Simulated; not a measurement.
Base system: C in the diamond structure (space group Fd-3m, No. 227; a = 3.5716 Å). Axes: x, y, z lie along the cube axes.

The values are results of DFT with PBE, PAW potentials and a 420 eV plane-wave cutoff, no SOC, earlier PAW set, not measurements.

Modification: the cell is compressed by 2.24 % along x with no lateral relaxation, atoms relaxed at fixed cell.

**Question.** Predict the stress tensor and what it implies for the stiffness.

**Answer.** Stress of the strained cell less that of the base (GPa, compression positive):
```
  24.23    0.00    0.00
   0.00    3.23    0.00
   0.00    0.00    3.23
```

Then −Δσ_ii/ε with ε = -0.0224 gives secant stiffness values (nonlinear terms included at this strain): C11 ≈ 1080 GPa, C12 ≈ 144 GPa and C13 ≈ 144 GPa.

As a check, the harmonic strain energy −½ V₀ Δσ:ε is 9.6 meV/atom; the computed energy rise is 9.6 meV/atom.

Whether these cells are dynamically stable was not tested.
